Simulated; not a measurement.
# Worked example: self-consistent single point of a (001) slab of SrO (cut from a parent of space group no. 225; 8 atoms in the cell) in the unnamed code

Level of theory: PBE, PAW files (plane waves; the unnamed code).

Input as run:

Unnamed-code input:
```yaml
crystal:
  lattice:
    - [3.654024, 0.000000, 0.000000]
    - [-3.654024, 3.654024, 0.000000]
    - [0.000000, 0.000000, 23.751400]
  atoms:
    - { symbol: O, position_ang: [0.010845, -0.062151, 10.575477] }
    - { symbol: O, position_ang: [1.808278, 1.827480, 7.961066] }
    - { symbol: O, position_ang: [-0.058735, -0.094351, 15.711337] }
    - { symbol: O, position_ang: [1.783390, 1.759252, 13.168584] }
    - { symbol: Sr, position_ang: [1.884234, 1.875344, 10.583909] }
    - { symbol: Sr, position_ang: [0.053060, 0.061245, 8.083528] }
    - { symbol: Sr, position_ang: [1.849926, 1.870846, 15.747629] }
    - { symbol: Sr, position_ang: [-0.022955, 0.070384, 13.174070] }
kpoints:
  mp_grid:
    grid: [10, 7, 1]
hamiltonian:
  xc: pbe
  pseudopotentials:
    paw: { folder: ./paw }
    kind: paw
scf:
  occupations:
    method: methfessel_paxton
    width: 0.272
output:
  forces: true
  eigenvalues: true
  stress: true
```

Log, with long lists cut:

```
WARN basis.ecutwfc = 420 eV, the default
Pseudopotentials: kind: paw
Pseudopotential: O, paw, valence charge 6
Pseudopotential: Sr, paw, valence charge 10
Crystal: 8 atoms, lattice volume = 317.126 Å³
Basis set: ecut = 420 eV, 6175 PW (Γ), exchange–correlation on 50×72×320 points (8 copies of the dense FFT grid, shifted against one another)
Bands: 40, of which v1, the nominal top of the filled ones, is band 32 counted from 1 (31 counted from 0)
Symmetry: 1 space group operations
Space group: P1 (ITA 1), of the structure as read, at distance tolerance 6.8e-5 Å
k-points: 36 of 70 (time reversal used)
Initial density: superposition of atomic densities (neutral atoms: chi_scale 0, normalization atom)
Initial wavefunctions: pseudopotential atomic-orbital guess
Eigensolver: davidson
Functional: x = pbe(κ = 0.804, μ = 0.2195149727645171), c = pbe(β = 0.06672455060314922)
SCF iter   1: F=—  HF=-16468.345486 eV  |F-HF|=—  |Δ(HF+E_count)|=         —  Δρ=9.72e-2  dr2=3.97e1  ethr=3.10e-3  ⟨swp⟩=15.5  Hψ=10872  notcnv=0
all-band conjugate gradients solve this SCF's bands
preconditioner: auto → Resta (q_TF=auto, 2.090 Å⁻¹)
SCF iter   2: F=—  HF=-16459.999395 eV  |F-HF|=—  |Δ(HF+E_count)|=    8.35e0  S|Δr|=    0.00e0  Δρ=7.56e-2  dr2=1.14e1  ethr=3.10e-3  ⟨swp⟩=4.6  Hψ=3986  notcnv=0  defer=119
SCF iter   3: F=—  HF=-16457.852365 eV  |F-HF|=—  |Δ(HF+E_count)|=    2.15e0  S|Δr|=    0.00e0  Δρ=1.56e-2  dr2=1.25e0  ethr=3.10e-3  ⟨swp⟩=3.7  Hψ=2969  notcnv=0  defer=117
SCF iter   4: F=—  HF=-16457.776900 eV  |F-HF|=—  |Δ(HF+E_count)|=   7.55e-2  S|Δr|=    0.00e0  Δρ=1.62e-2  dr2=8.63e-1  ethr=1.95e-3  ⟨swp⟩=5.4  Hψ=3026  notcnv=0  defer=110
SCF iter   5: F=—  HF=-16457.629281 eV  |F-HF|=—  |Δ(HF+E_count)|=   1.48e-1  S|Δr|=    0.00e0  Δρ=4.55e-3  dr2=9.05e-2  ethr=1.35e-3  ⟨swp⟩=4.2  Hψ=2709  notcnv=0  defer=110
SCF iter   6: F=—  HF=-16457.611423 eV  |F-HF|=—  |Δ(HF+E_count)|=   1.79e-2  S|Δr|=    0.00e0  Δρ=1.46e-3  dr2=8.82e-3  ethr=1.41e-4  ⟨swp⟩=2.3  Hψ=2255  notcnv=0  defer=104
SCF iter   7: F=—  HF=-16457.612164 eV  |F-HF|=—  |Δ(HF+E_count)|=   7.41e-4  S|Δr|=    0.00e0  Δρ=8.82e-4  dr2=2.47e-3  ethr=1.38e-5  ⟨swp⟩=2.0  Hψ=2287  notcnv=0  defer=103
SCF iter   8: F=—  HF=-16457.612085 eV  |F-HF|=—  |Δ(HF+E_count)|=   7.91e-5  S|Δr|=    0.00e0  Δρ=4.14e-4  dr2=9.42e-4  ethr=3.86e-6  ⟨swp⟩=2.0  Hψ=1666  notcnv=0  defer=103
SCF iter   9: F=—  HF=-16457.611901 eV  |F-HF|=—  |Δ(HF+E_count)|=   1.84e-4  S|Δr|=    0.00e0  Δρ=5.86e-5  dr2=1.11e-5  ethr=1.47e-6  ⟨swp⟩=2.0  Hψ=1752  notcnv=0  defer=103
SCF iter  10: F=—  HF=-16457.611491 eV  |F-HF|=—  |Δ(HF+E_count)|=   4.10e-4  S|Δr|=    0.00e0  Δρ=3.52e-5  dr2=3.36e-6  ethr=1.73e-8  ⟨swp⟩=2.1  Hψ=2506  notcnv=0  defer=103
SCF iter  11: F=—  HF=-16457.611491 eV  |F-HF|=—  |Δ(HF+E_count)|=   1.88e-7  S|Δr|=    0.00e0  Δρ=1.46e-5  dr2=5.62e-7  ethr=5.25e-9  ⟨swp⟩=2.0  Hψ=2226  notcnv=0  defer=103
SCF iter  12: F=-16457.611492 eV  HF=-16457.611492 eV  |F-HF|=3.32e-8  |Δ(HF+E_count)|=   2.63e-7  S|Δr|=    0.00e0  Δρ=3.76e-6  dr2=4.47e-8  ethr=1.56e-10  ⟨swp⟩=24.8  Hψ=12676  notcnv=0
SCF 1 converged in 12 iterations: F = -16457.611492 eV  dr2 = 4.47e-8
SCF converged after 12 iterations
Stability not checked (fill_not_monotonic)
Free energy (F): -16457.611492 eV
Harris-Foulkes:  -16457.611492 eV  (|F-HF|=3.32e-8)
Internal energy: -16457.611492 eV  (E = F + TS)
E sigma→0 (E₀):  -16457.611492 eV
Entropy (-TS):   0.000000 eV (0.000 meV/atom)
Fermi energy:    2.669893 eV
Step filling:    the computed levels leave a gap of 2.0631 eV = 7.6 smearing widths
--- Per-component energies (eV) ---
  E_band       = -678.426655
  E_kinetic    = 1611.730449
  E_local      = -40162.973410  (includes V_loc(G=0)·N_el)
  E_nonlocal   = 1140.984684
  E_hartree    = 19034.154549
  E_xc         = -995.390716
  E_vxc        = -997.857156  (∫ρ·V_xc dr)
  E_paw        = -11408.922628  (= ΣΔE_a)
  E_vpaw       = -338.653875  (= ΣTr[D̂ρ^β])
  E_aug_tail   = 0.002933  (compensation charges beyond the density's cutoff)
  E_ewald      = 14322.802647
  E_smearing   = 0.000000  (= −TS)
  E_closure    = -0.000000  (closes the sum)
  Σ components = -16457.611492   (vs F -16457.611492, Δ=0.00e0)
--- Forces (eV/Å), atoms counted from 1 ---
  atom   1  O      0.07171097     0.27472639     0.08152600
  atom   2  O      0.12594943     0.08081703     0.92451179
  atom   3  O      0.15763349     0.25966047    -0.17956051
  atom   4  O      0.10836643     0.31155262     0.20133850
  atom   5  Sr    -0.19699302    -0.19026189    -0.13199832
  atom   6  Sr    -0.11300790    -0.14899465    -0.99849373
  atom   7  Sr    -0.21619046    -0.24207997     0.08290014
  atom   8  Sr     0.06252738    -0.34542726     0.01977222
  max |Σ_I F_I| component: 7.26e-6 eV/Å
--- Stress (GPa, compression-positive) ---
       -0.470651       0.255235       0.043234
        0.255235      -0.511068       0.075876
        0.043234       0.075876       0.071687
  P = ⅓ Tr σ = -0.3033 GPa (-3.033 kbar)
  The stress holds the Pulay correction. Without it, at fixed plane waves, as pw.x and ABINIT print it: P = -0.3950 GPa
--- Band table (eV; the first three rows and the last of 36) ---
  k-point 0: bands = ["-31.8276", "-31.4292", "-31.3289", "-31.2179", "-14.8719", "-14.7733", "-14.3881", "-14.0106", "-13.6542", "-13.6108", "-13.5751", "-13.4015", "-13.3649", "-13.2290", "-13.2165", "-13.1426", "-13.0117", "-12.9858", "-12.6883", [...]
  k-point 1: bands = ["-31.8190", "-31.4161", "-31.3232", "-31.2126", "-15.0326", "-14.9613", "-14.6310", "-14.1622", "-13.8407", "-13.6404", "-13.5676", "-13.3770", "-13.3474", "-13.2054", "-13.1650", "-13.0069", "-12.9251", "-12.7280", "-12.5515", [...]
  k-point 2: bands = ["-31.7995", "-31.3844", "-31.3120", "-31.2009", "-15.3576", "-15.3048", "-15.0622", "-14.5035", "-13.9418", "-13.5932", "-13.5473", "-13.3101", "-13.2927", "-13.1868", "-13.1787", "-12.9846", "-12.5257", "-12.3791", "-12.2762", [...]
  k-point 35: bands = ["-31.7792", "-31.3482", "-31.3033", "-31.1885", "-15.6046", "-15.5619", "-15.3595", "-14.7751", "-13.9067", "-13.5829", "-13.4526", "-13.2857", "-13.2725", "-13.2589", "-13.2142", "-12.9918", "-12.2444", "-12.1600", [...]
```

The run converged in 12 iterations.

The starting cell comes from a database of computed structures (which also holds hypothetical and non-ambient phases and stackings), without a prior relaxation at this level. The slab is cut from that crystal, and its faces are unrelaxed. Its atoms were displaced at random. Spin polarisation is off, though cut faces can carry moments; a gap of a slab can lie between surface states. Forces in this geometry exceed 1 eV/Å.

Cost on one core of a shared machine: roughly 80 s.
